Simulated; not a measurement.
Take Ge in the diamond structure (space group Fd-3m, No. 227; a = 5.7001 Å) as the base. Axes: x, y, z lie along the cube axes.

Computed with PBE-D3(BJ)/PAW, no SOC.

One change was made to it. Results:

```tsv
quantity	base	after
energy relative to the base (free energy F)	0 meV/atom	+25 meV/atom
space group	Fd-3m (No. 227)	I4_1/amd (No. 141)
volume per atom	23.15 Å³	22.56 Å³
band gap	zero	zero
```

Name the change that was made.
(A) isotropic strain −0.89 %
(B) strain tensor (xx, yy, zz, yz, xz, xy) = (+1.54, +0.79, +1.73, +0.50, −0.14, +1.75) %
(C) biaxial strain +2.41 %, plane normal [110]
(D) 5 GPa uniaxial compression along x
(E) tensor shear ε_yz = −2.55 %

D, 5 GPa uniaxial compression along x. For comparison, the energy relative to the base in the other runs: strain tensor (xx, yy, zz, yz, xz, xy) = (+1.54, +0.79, +1.73, +0.50, −0.14, +1.75) % gives +12 meV/atom; isotropic strain −0.89 % gives +3.3 meV/atom; tensor shear ε_yz = −2.55 % gives +10 meV/atom; biaxial strain +2.41 %, plane normal [110] gives +11 meV/atom.

A biaxial case was relaxed in a doubled cell and then solved in the primitive one. Relaxations keep the symmetry that start and load share; stability was not tested. The base started in C2/m and relaxed to Fd-3m at this level. Unstrained Ge is a semiconductor: its zero gap here is PBE's error, not a property of the material.
